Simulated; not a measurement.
The parent structure is AlAs in the zinc blende structure (space group F-43m, No. 216; a = 5.674 Å). Axes: x, y, z lie along the cube axes.

Modification: tensile biaxial strain of 3.74 % in the plane normal to [001], as in epitaxy on a mismatched substrate; the out-of-plane cell vector and the atoms relax.

Levels (PAW, earlier PAW set): PBEsol (420 eV, no spin-orbit coupling); r2SCAN (500 eV, spin-orbit coupling left out); HSE06 (420 eV, spin-orbit coupling left out); PBEsol+SOC (420 eV, noncollinear with spin-orbit coupling); HSE06+SOC (420 eV, noncollinear with spin-orbit coupling).

At the geometry relaxed with PBEsol, these levels gave the following band gaps, in shuffled order: (a) 1.64 eV, (b) 1.68 eV, (c) 1.40 eV, (d) 0.97 eV, (e) 0.93 eV.

Task: Match each gap to its level.

Result: (a) HSE06+SOC; (b) HSE06; (c) r2SCAN; (d) PBEsol; (e) PBEsol+SOC.

Single points use the geometry relaxed with PBEsol. HSE06 was sampled on its mesh, a few special points and the semilocal edge points, so its gap is an upper bound. Differences between runs with and without spin-orbit coupling are approximate. Stability against distortions was not tested.
